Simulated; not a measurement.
Unnamed-code run on SrTe (Fm-3m, 2 atoms in the cell): self-consistent single point.

Method of the run: LDA (PW92) with spin-orbit coupling, default PAW files made with PBE (plane waves; the unnamed code).

```
CELL_PARAMETERS angstrom
      0.00000     3.38537     3.38537
      3.38537     0.00000     3.38537
      3.38537     3.38537     0.00000
ATOMIC_POSITIONS crystal
  Sr 0.00000 0.00000 0.00000
  Te 0.50000 0.50000 0.50000
```

Reference input (self-consistent single point, DFT, PBE, plane waves, default PAW files): basis.ecutwfc = 30.9 Ry; kpoints.mp_grid.grid = 9 9 9; hamiltonian.xc = pbe; hamiltonian.pseudopotentials = {kind: paw} (the program's default PAW files); scf.occupations.method = fixed. This run's input differs from it in these lines:

Unnamed-code input:
```diff
@@ -14,4 +14,7 @@
 hamiltonian:
-  xc: pbe
+  xc: lda
   pseudopotentials: { kind: paw }
+magnetization:
+  noncollinear: true
+  spin_orbit: true
 scf:
```

Output (repeated stretches shortened):

```
SCF iter   1: F=—  HF=-10278.641569 eV  |F-HF|=—  |Δ(HF+E_count)|=         —  Δρ=2.91e-2  dr2=1.12e0  dr2_m=0.00e0 (ungated)  ethr=3.10e-3  |M|=0.00e0 ∫|m|=0.00e0 μB  |m|>n=0.0e0 m-floor=0.0e0 τ_xc=0.0e0  β_m=0.30  ⟨swp⟩=11.5  Hψ=3466  notcnv=0  defer=150
all-band conjugate gradients solve this SCF's bands
preconditioner: auto → none
   [... lines left out ...]
SCF iter   6: F=—  HF=-10278.176515 eV  |F-HF|=—  |Δ(HF+E_count)|=   3.31e-5  Δρ=1.74e-5  dr2=3.23e-7  dr2_m=0.00e0 (ungated)  ethr=4.34e-8  |M|=0.00e0 ∫|m|=0.00e0 μB  |m|>n=0.0e0 m-floor=0.0e0 τ_xc=0.0e0  β_m=0.85  ⟨swp⟩=2.2  Hψ=1059  notcnv=0  defer=140
SCF iter   7: F=-10278.176515 eV  HF=-10278.176515 eV  |F-HF|=7.69e-9  |Δ(HF+E_count)|=   6.35e-8  Δρ=3.06e-6  dr2=8.61e-9  dr2_m=0.00e0 (ungated)  ethr=3.85e-10  |M|=0.00e0 ∫|m|=0.00e0 μB  |m|>n=0.0e0 m-floor=0.0e0 τ_xc=0.0e0  ⟨swp⟩=18.9  Hψ=4600  notcnv=0
SCF 1 converged in 7 iterations: F = -10278.176515 eV  dr2 = 8.61e-9
Magnetization: |M| = 0.0000 μB,  M = (+0.0000, +0.0000, +0.0000) μB
Absolute magnetization: 0.0000 μB (∫|m|)
  site 0: m = (+0.0000, +0.0000, +0.0000) μB, |m| = 0.0000 μB  (R = 1.40 Å)
  site 1: m = (+0.0000, +0.0000, +0.0000) μB, |m| = 0.0000 μB  (R = 1.40 Å)
Free energy (F): -10278.176515 eV
Internal energy: -10278.176515 eV  (E = F + TS)
E sigma→0 (E₀):  -10278.176515 eV
Fermi energy:    6.196924 eV
--- Forces (eV/Å), atoms counted from 1 ---
  atom   1  Sr     0.00000000    -0.00000000    -0.00000000
  atom   2  Te     0.00000000    -0.00000000     0.00000000
--- Stress (GPa, compression-positive) ---
       -3.415886      -0.000000       0.000000
       -0.000000      -3.415886      -0.000000
        0.000000       0.000000      -3.415886
  P = ⅓ Tr σ = -3.4159 GPa (-34.159 kbar)
  The stress holds the Pulay correction. Without it, at fixed plane waves, as pw.x and ABINIT print it: P = -3.4310 GPa
```

The run converged in 7 iterations. Against the reference run the pressure goes from -0.72 to -3.42 GPa and the gap on the mesh goes from 1.869 to 1.471 eV.

The starting cell comes from a database of computed structures (which also holds hypothetical and non-ambient phases and stackings), without a prior relaxation at this level. Its lattice was rescaled by a random factor within 2.5 % of one. With a pressure of about -3 GPa the cell is away from its equilibrium volume at this level. The unnamed code's pressure includes its estimate of the finite-basis (Pulay) stress.
